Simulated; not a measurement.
# F on the 1x1 (100) surface of rock-salt TiC (cut with top plane C + Ti), one in a 2x2 cell, started at the site 'top Ti'

The numbers are results of r2SCAN, at the PBE geometry (plane waves to 500 eV, PAW), not measurements.

Model: 33-atom slab, 6.6 Å thick at the start under the adsorbate (thin: gaps and levels are the slab's own), 5x5x1 mesh, Fermi-Dirac 0.1 eV, dipole correction, single point; on the structure that PBE left under its start's symmetry; no spin, no spin-orbit, no U, no dispersion correction. At the end it is bonded to Ti. In PBE it is, or lies within 0.03 eV of, the lowest of the starts that converged; the order may differ at this level.

| Property | Value |
|---|---|
| adsorption energy against ½ F2(g) at the same level | -3.08 eV |
| work function of the top face | 6.28 eV |
| change of the work function | 1.77 eV |
| change of the step from the bottom to the top vacuum level, against the clean slab | 1.69 eV |
| height of the binding atom over the mean of the host atoms within 0.3 Å of the top one | 1.987 Å |
| nearest host atoms of the binding atom | Ti at 1.81 Å, C at 2.99 Å, C at 2.99 Å |
| cost | very roughly 100 core-seconds |

A negative adsorption energy means that the adsorbate is more stable on the surface than in its reference.
